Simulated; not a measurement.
**SrO, pressure series**

Base system: SrO in the rock salt structure (space group Fm-3m, No. 225; a = 5.122 Å).

Cell and atoms are relaxed at each pressure.

Calculations: unnamed code, PBEsol, PAW, cutoff 420 eV, spin-orbit coupling left out.

| change | smallest direct gap | volume per atom |
|---|---|---|
| base | 3.26 eV | 16.80 Å³ |
| pressure −2 GPa | 3.29 eV | 17.18 Å³ |
| pressure −1 GPa | 3.28 eV | 16.98 Å³ |
| pressure 0.3 GPa | 3.26 eV | 16.75 Å³ |
| pressure 0.7 GPa | 3.25 eV | 16.68 Å³ |
| pressure 1.5 GPa | 3.24 eV | 16.54 Å³ |
| pressure 3 GPa | 3.22 eV | 16.31 Å³ |
| pressure 5 GPa | ? | ? |
| pressure 7.5 GPa | 3.15 eV | 15.69 Å³ |
| pressure 10 GPa | – | 15.39 Å³ |

Problem. Fill in the withheld entries from the trend.

Solution. 
- pressure 5 GPa, smallest direct gap: 3.19 eV
- pressure 5 GPa, volume per atom: 16.02 Å³

Load acts through the strain it causes; cell and atoms are relaxed under it. Stability against distortions was not tested. No other phases were tried under pressure.
